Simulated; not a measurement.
Results of PBEsol (PAW) for Ca3PN (Pm-3m, No. 221, 5 atoms in the cell; start mp-11824).

Settings: plane-wave cutoff 500 eV, 8×8×8 k mesh, Fermi–Dirac smearing 0.05 eV, scalar-relativistic PAW data made under PBE.

Cell (relaxed at this level):

```cif
data_Ca3NP
_chemical_formula_sum 'Ca3 P1 N1'
_space_group_name_H-M_alt 'Pm-3m'
_space_group_IT_number 221
_space_group_name_Hall '-P 4 2 3'
_cell_length_a 4.66268
_cell_length_b 4.66268
_cell_length_c 4.66268
_cell_angle_alpha 90.000
_cell_angle_beta 90.000
_cell_angle_gamma 90.000
loop_
_atom_site_label
_atom_site_type_symbol
_atom_site_symmetry_multiplicity
_atom_site_Wyckoff_symbol
_atom_site_fract_x
_atom_site_fract_y
_atom_site_fract_z
_atom_site_occupancy
Ca1 Ca 3 c 0.00000 0.50000 0.50000 1
P1 P 1 a 0.00000 0.00000 0.00000 1
N1 N 1 b 0.50000 0.50000 0.50000 1
```

### Question
What does this level give for the band gap?

### Answer

- band gap = 0.70 eV (on the SCF k mesh)

Note: the relaxation could not lower the start's symmetry, so the cell can be a saddle point above a distorted one.

Cost on a shared machine: around 50 core-seconds (rough).

A start named mp-… is a Materials Project structure, which need not be a measured phase.
